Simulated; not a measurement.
A thin film of Re (hcp (Mg type), P6_3/mmc) is deposited stress-free at 550 K on a thick substrate of Ge (diamond, Fd-3m) and cooled to 300 K. Take the in-plane direction as the cubic or basal-plane axis of each crystal, and these free lattice constants from quasi-harmonic approximation on PBEsol.

| crystal | a at 300 K (Å) | a at 550 K (Å) |
|---|---|---|
| Re | 2.75667 | 2.76249 |
| Ge | 5.68987 | 5.70057 |

 Spin-orbit coupling is not included.

Question: What in-plane thermal strain does the film carry at 300 K, and is it tensile or compressive?

Answer: With logarithmic strains ln(a_hot/a_300): left free, the film would shrink by 0.211 % and the substrate by 0.188 %. The film is held to the substrate, so its strain is 0.023 %: too small for its sign to be trusted, since the expansions can carry errors of that size. Plastic relief and phase changes are ignored.

The PAW data sets were generated under PBE and serve the other functionals too.
